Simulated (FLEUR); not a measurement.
FLEUR run on TiS₂ (P-3m1, 3 atoms in the cell): self-consistent single point.

Method: PBE, all-electron FLAPW (FLEUR), scalar-relativistic valence.

```
CELL_PARAMETERS angstrom
      1.67158    -2.89527     0.00000
      1.67158     2.89527     0.00000
      0.00000     0.00000     5.58828
ATOMIC_POSITIONS crystal
  Ti 0.00000 0.00000 0.00000
  S  0.33333 0.66667 0.25000
  S  0.66667 0.33333 0.75000
```

Reference input (self-consistent single point, DFT, PBE, all-electron FLAPW (FLEUR), scalar-relativistic valence): Kmax = 4 1/bohr; GmaxXC = 16 1/bohr; xcFunctional = pbe; jspins = 1; l_soc = F; mode = hist; fermiSmearingEnergy = 0.00367493 Htr; mesh (inpgen div1-3) = 9 9 5; inpgen gamma flag = false; Gmax = 16 1/bohr; numbands = 0; maxIterBroyd = 15. This run's input differs from it in these lines:

```diff
@@ -15,3 +15,3 @@
 &comp jspins=1 /
-&kpt div1=9 div2=9 div3=5 /
+&kpt div1=6 div2=6 div3=4 gamma=t /
 &end /
```

Output, abridged:

```
 Iteration:     1   Distance:      12.14024123 me/bohr^3
 Iteration:     2   Distance:      10.48252058 me/bohr^3
 Iteration:     3   Distance:       6.02620888 me/bohr^3
 Iteration:     4   Distance:      11.30734136 me/bohr^3
 Iteration:     5   Distance:       6.15162901 me/bohr^3
   [... 11 lines left out ...]
 Iteration:    17   Distance:       0.00014035 me/bohr^3
 Iteration:    18   Distance:       0.00006613 me/bohr^3
 Iteration:    19   Distance:       0.00001533 me/bohr^3
 Iteration:    20   Distance:       0.00000495 me/bohr^3
 Reset of history
 Run finished successfully
 Stop message:
   Structural relaxation: new displacements generated

[file out, last iteration]
             iter=     21
[...]
          total density-effective poten   -2.6072909867E+03
          total charge density-energy d   -9.3526953393E+01
 Updated energy parameters for spin:           1
[...]
 fermi energy and band-weighting factors:
    0.396930    0.487018    0.533457

[...]
FERMIE:
          first approx. to ef    (T=0)  :   0.262019 htr   (energy of the highest occ. eigenvalue)
          number of occ. states  (T=0)  :        287
          first approx. to seigv (T=0)  :  -8.569603 htr
          sum of weights of occ. states :  12.006944
          sum of semicore charge        :   0.000000 e
FERHIS:  Fermi-Energy by histogram:
          bandgap                     :   0.003297 htr
   [... lines left out ...]
          charge neutrality (T=0)     :   0.013889    (zero if the highest occ. eigenvalue is "entirely" occupied)
     EF_NEWTON:  Adjust Fermi-Energy by Newton-Method.
 Direct bandgap for spin            1 :    2.0811674643386124E-002  Htr
 ---->    free energy=                     -1652.3495687464 htr
   [... lines left out ...]
      extrapolation for T->0
 ---->    total electron energy=           -1652.3490389293 htr
 ***** TOTAL FORCES ON ATOMS *****
 TOTAL FORCE FOR ATOM TYPE=  1  X=  0.000   Y=  0.000   Z=  0.000
                       FX_TOT= 0.000000 FY_TOT= 0.000000 FZ_TOT= 0.000000
 TOTAL FORCE FOR ATOM TYPE=  2  X=  0.000   Y= -3.648   Z=  2.640
                       FX_TOT= 0.000000 FY_TOT= 0.000000 FZ_TOT= 0.011727
```

The run converged in 20 iterations. FLEUR gives forces in its relaxation mode, with a further iteration, so its stop message speaks of a relaxation. Against the reference run the free energy goes up by 6.3 meV/atom and the largest force goes from 0.587 to 0.603 eV/Å.

The starting cell has typed, rounded lattice constants, without a prior relaxation at this level. Its lattice was rescaled by a random factor within 2.5 % of one. Spin polarisation is off, so a magnetic state, if there is one, cannot be reached. Values depend on the basis (sphere radii, cutoffs, local orbitals), which need not be converged. The log's line on a gap gives a spacing of levels on this mesh, which the program prints for metals too.
